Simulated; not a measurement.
Start of a relaxation of (CdS)1/(CdSe)9 wurtzite (10-10) superlattice on CdS:

```xyz
40
Lattice="4.1965 0.0000 0.0000 0.0000 6.8289 0.0000 0.0000 0.0000 38.7609" Properties=species:S:1:pos:R:3 pbc="T T T"
Cd     0.0000     0.0000     0.0000
S      0.0000     2.5677     0.0000
Cd     2.0982     3.4144     1.2113
S      2.0982     5.9821     1.2113
Cd     2.0982     0.0000     3.7237
Se     2.0982     2.5677     3.7237
Cd     0.0000     3.4144     5.0247
Se     0.0000     5.9821     5.0247
Cd     0.0000     0.0000     7.6267
Se     0.0000     2.5677     7.6267
Cd     2.0982     3.4144     8.9277
Se     2.0982     5.9821     8.9277
Cd     2.0982     0.0000    11.5297
Se     2.0982     2.5677    11.5297
Cd     0.0000     3.4144    12.8307
Se     0.0000     5.9821    12.8307
Cd     0.0000     0.0000    15.4326
Se     0.0000     2.5677    15.4326
Cd     2.0982     3.4144    16.7336
Se     2.0982     5.9821    16.7336
Cd     2.0982     0.0000    19.3356
Se     2.0982     2.5677    19.3356
Cd     0.0000     3.4144    20.6366
Se     0.0000     5.9821    20.6366
Cd     0.0000     0.0000    23.2386
Se     0.0000     2.5677    23.2386
Cd     2.0982     3.4144    24.5396
Se     2.0982     5.9821    24.5396
Cd     2.0982     0.0000    27.1416
Se     2.0982     2.5677    27.1416
Cd     0.0000     3.4144    28.4426
Se     0.0000     5.9821    28.4426
Cd     0.0000     0.0000    31.0446
Se     0.0000     2.5677    31.0446
Cd     2.0982     3.4144    32.3456
Se     2.0982     5.9821    32.3456
Cd     2.0982     0.0000    34.9476
Se     2.0982     2.5677    34.9476
Cd     0.0000     3.4144    36.2486
Se     0.0000     5.9821    36.2486
```

Level of theory: PBE (plane waves to 420 eV, PAW). Scalar-relativistic, without spin–orbit coupling. Its k-point mesh 6×4×1, Fermi–Dirac width 0.01 eV.

Held fixed: cell quantities a, b, angles; free forces relaxed under 0.02 eV/Å.

**Question.** What does it relax into, and how much energy is released?

**Answer.** The energy falls by 0.623 eV, and the end has space group Pmn2_1, which the start had and the run cannot lower.

```xyz
40
Lattice="4.1965 0.0000 0.0000 0.0000 6.8289 0.0000 0.0000 0.0000 39.4144" Properties=species:S:1:pos:R:3 pbc="T T T"
Cd     0.0000     0.0760     0.0859
S      0.0000     2.6321    -0.0557
Cd     2.0982     3.4905     1.1459
S      2.0982     6.0465     1.2874
Cd     2.0982    -0.0600     3.7464
Se     2.0982     2.5928     3.6625
Cd     0.0000     3.3674     5.0761
Se     0.0000     6.0121     5.1806
Cd     0.0000    -0.0474     7.7420
Se     0.0000     2.5939     7.6272
Cd     2.0982     3.3724     9.0406
Se     2.0982     6.0121     9.1668
Cd     2.0982    -0.0440    11.7260
Se     2.0982     2.5966    11.5950
Cd     0.0000     3.3731    13.0113
Se     0.0000     6.0130    13.1479
Cd     0.0000    -0.0418    15.7064
Se     0.0000     2.5983    15.5678
Cd     2.0982     3.3737    16.9855
Se     2.0982     6.0136    17.1264
Cd     2.0982    -0.0408    19.6844
Se     2.0982     2.5991    19.5430
Cd     0.0000     3.3737    20.9618
Se     0.0000     6.0136    21.1033
Cd     0.0000    -0.0407    23.6607
Se     0.0000     2.5991    23.5198
Cd     2.0982     3.3727    24.9398
Se     2.0982     6.0127    25.0784
Cd     2.0982    -0.0413    27.6349
Se     2.0982     2.5986    27.4983
Cd     0.0000     3.3704    28.9202
Se     0.0000     6.0110    29.0512
Cd     0.0000    -0.0421    31.6056
Se     0.0000     2.5977    31.4794
Cd     2.0982     3.3671    32.9042
Se     2.0982     6.0084    33.0190
Cd     2.0982    -0.0471    35.5701
Se     2.0982     2.5977    35.4656
Cd     0.0000     3.3545    36.8998
Se     0.0000     6.0072    36.9838
```
